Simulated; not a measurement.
Ca(OH)2 (P-3m1, No. 164), treated with r²SCAN (plane waves, PAW).

Run with plane-wave cutoff 560 eV, 12×12×8 k mesh (along the axes of the cell as run), Fermi–Dirac smearing 0.01 eV, scalar-relativistic PAW data made under PBE.

On both sides of the equilibrium volume: at 10.546 Å³/atom the pressure is 0.73 GPa and the direct gap at Γ 4.988 eV; at 10.977 Å³/atom they are -0.61 GPa and 4.825 eV. The fitted bulk modulus is 33.3 GPa.

### Question
Work out the volume deformation potential of this gap and its pressure coefficient, in two ways.

### Answer
a_V = dE_g/d ln V = (4.825 − 4.988)/ln(10.977/10.546) = -4.07 eV. Since dP = −B d ln V, dE_g/dP = −a_V/B = 122 meV/GPa. Straight from the pressures: (4.988 − 4.825)/(0.73 − (-0.61)) = 122 meV/GPa. At this level and over this range the gap at Γ widens under pressure.

Note: the relaxation could not lower the start's symmetry, so the cell can be a saddle point above a distorted one; the bulk modulus comes from volumes at which shape and atoms were relaxed.

The program is an electronic-structure code.
